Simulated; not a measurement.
Start from TiC in the rock salt structure (space group Fm-3m, No. 225; a = 4.3331 Å; relaxed with 0.1 eV smearing). Axes: x, y, z lie along the cube axes.

All numbers come from PBE/PAW, no spin-orbit coupling.

Before the change:

- Shortest interatomic distance = 4.094 bohr

The change: tensile biaxial strain of 0.42 % in the plane normal to [111], as in epitaxy on a mismatched substrate; the out-of-plane cell vector and the atoms relax.

What happens to the out-of-plane strain, shortest interatomic distance and in-plane stress?

The out-of-plane strain amounts to -0.24 %; the shortest interatomic distance goes up by 0.008 bohr (4.094 bohr → 4.102 bohr); the mean in-plane stress (compression positive) is -2.2 GPa.

Stability against distortions was not tested. All final runs are without spin polarisation.
